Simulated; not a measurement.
Several settings converged on TlGeCl3 (Cm, 5 atoms in the cell)

```xyz
5
Lattice="3.7760 -3.7212 0.0000 3.7760 3.7212 0.0000 -0.1004 0.0000 5.2944" Properties=species:S:1:pos:R:3 pbc="T T T"
Tl     7.3701     0.0000     5.2966
Ge     3.5753     0.0000     2.8195
Cl     1.8996     1.7748     2.7695
Cl     1.8996    -1.7748     2.7695
Cl     3.6998     0.0000     5.2647
```

Base method: LDA (PW92), default PAW files made with PBE (plane waves).

Base settings: basis.ecutwfc = 420 eV; kpoints.mp_grid.grid = 4 4 4; hamiltonian.xc = lda; hamiltonian.pseudopotentials = {kind: paw} (the program's default PAW files); scf.occupations.method = fixed.

The count of work is k-points × plane waves × bands × iterations; it is no time. Core times come from one kind of shared machine, to one figure; runs under 30 s give none.

**The cutoff for other potential files**

Level: DFT, LDA (PW92), plane waves, harder PAW files (source: dft) made with PBE.

In this ladder: hamiltonian.pseudopotentials = {kind: paw, source: dft}.

The second cell is the first with its lattice scaled by 0.98.

The mesh stays at the base's, so the ladder's end is converged at best in this setting alone.

The first pressure column holds the program's estimate of the finite-basis (Pulay) stress, which hides part of the cutoff error; the other is without it.

Only quantities that move along the ladder and can be compared are tabulated.

```csv
basis.ecutwfc,free energy less the last step's (meV/atom),energy of the compressed cell less the first (meV/atom),pressure (GPa),pressure without the Pulay estimate (GPa),largest difference of a force vector from the last step's (eV/Å),count of work / last,core time / last (rough)
370 eV,3295.11,-25.77,-3.02,-74.18,0.027,0.11,–
450 eV,825.62,-14.24,-2.75,-27.34,0.006,0.14,–
575 eV,59.38,-21.65,-2.73,-5.70,0.006,0.21,–
695 eV,2.19,-22.00,-2.74,-2.89,0.000,0.28,–
820 eV,0.40,-22.02,-2.74,-2.74,0.000,0.35,0.3
985 eV,0.19,-22.02,-2.74,-2.74,0.000,0.47,0.4
1230 eV,0.05,-22.02,-2.74,-2.74,0.000,0.65,0.6
1640 eV,0.00,-22.02,-2.74,-2.74,0.000,1.0,1
```

Coarsest basis.ecutwfc that holds the pressure without the Pulay estimate within 0.5 GPa of the last step, with all finer ones: 695 eV, at 0.28 of the last step's count of work; the step before is off by 3.0 GPa.

Coarsest basis.ecutwfc that holds the pressure within 0.05 GPa of the last step, with all finer ones: 450 eV, at 0.14 of the last step's count of work; the step before is off by 0.28 GPa.

Coarsest basis.ecutwfc that holds the forces within 0.01 eV/Å of the last step, with all finer ones: 450 eV, at 0.14 of the last step's count of work; the step before is off by 0.027 eV/Å.

The energy difference between the two cells stays within 1 meV/atom of the last step's from 575 eV on, the total only from 820 eV on: much of the error is common to both cells and cancels.

At the lowest cutoff the pressure without the Pulay estimate lies 71.4 GPa under the last step's, the usual sign of Pulay stress in an incomplete plane-wave basis.

**The density cutoff**

The mesh stays at the base's, so the ladder's end is converged at best in this setting alone.

Only quantities that move along the ladder and can be compared are tabulated.

```tsv
basis.ecutrho_ratio	free energy less the last step's (meV/atom)	pressure (GPa)
2	-5.42	-2.57
3	-0.12	-2.75
4	0.00	-2.75
5	0.00	-2.75
6	0.00	-2.75
8	0.00	-2.75
10	0.00	-2.75
12	0.00	-2.75
16	0.00	-2.75
```

Coarsest basis.ecutrho_ratio that holds the free energy within 2 meV/atom of the last step, with all finer ones: 3; the step before is off by 5.4 meV/atom.

Coarsest basis.ecutrho_ratio that holds the pressure within 0.1 GPa of the last step, with all finer ones: 3; the step before is off by 0.18 GPa.

**The relaxed cell against the cutoff**

On TlGeCl3 (Cm, 5 atoms in the cell): atoms on their sites.

In this ladder: relax = cell and atoms.

The mesh stays at the base's, so the ladder's end is converged at best in this setting alone.

Only quantities that move along the ladder and can be compared are tabulated.

```csv
basis.ecutwfc,relaxed volume (Å³/atom),relaxation steps,core time / last (rough)
250 eV,27.697,93,0.8
295 eV,27.482,56,0.4
355 eV,27.634,17,0.3
420 eV,27.678,20,0.4
505 eV,27.652,17,0.3
630 eV,27.683,17,0.6
840 eV,27.628,17,1
```

Coarsest basis.ecutwfc that holds the relaxed volume within 0.028 Å³/atom: not settled: the last two steps still differ by 0.056 Å³/atom, over half the tolerance, so the ladder does not show it.

The volumes go up and down along the ladder without a trend, and the lowest cutoff's differs from the highest's by little more than the last two steps do from each other, so no effect of the cutoff can be read from them. The program relaxes on a stress corrected for the finite basis.

On the base run: the starting cell comes from a database of computed structures (which also holds hypothetical and non-ambient phases and stackings), without a prior relaxation at this level. Its lattice was rescaled by up to half a per cent. One atom was moved a little off its site on purpose.

Left out of this page: 1 run of the series failed or unconverged.

Keys are those of the program.
